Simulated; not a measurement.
## What uniaxial strain ε_yy = −2.92 % does to Ru

Start from Ru in the hcp (Mg type) structure (space group P6_3/mmc, No. 194; a = 2.691 Å, c = 4.249 Å; relaxed with 0.1 eV smearing). Axes: x lies along a and z along c of the hexagonal cell.

Now apply this change: uniaxial strain ε_yy = −2.92 %, all other strain components held at zero; the atoms relax in the strained cell.

The values are results of PBEsol, no SOC, earlier PAW set, not measurements. Settings: 25×25×14 k-points, 0.1 eV Fermi–Dirac smearing.

```json
[
 {"quantity": "space group", "base": "P6_3/mmc (No. 194)", "changed": "Cmcm (No. 63)", "shift": "–"},
 {"quantity": "shortest interatomic distance", "base": "2.632 Å", "changed": "2.613 Å", "shift": "-0.019 Å"},
 {"quantity": "energy relative to the base (free energy F)", "base": "0 meV/atom", "changed": "+24 meV/atom", "shift": "+24 meV/atom"},
 {"quantity": "pressure (mean of the normal stresses, compression positive)", "base": "0.0 GPa", "changed": "11.1 GPa", "shift": "+11.1 GPa"},
 {"quantity": "band gap", "base": "zero", "changed": "zero", "shift": "–"},
 {"quantity": "stress (xx, yy, zz, yz, xz, xy; compression positive)", "base": "–", "changed": "(6.8, 20.6, 5.9, 0.0, 0.0, 0.0) GPa", "shift": "–"}
]
```

No phonon test of stability was made. The final runs are not spin-polarised.
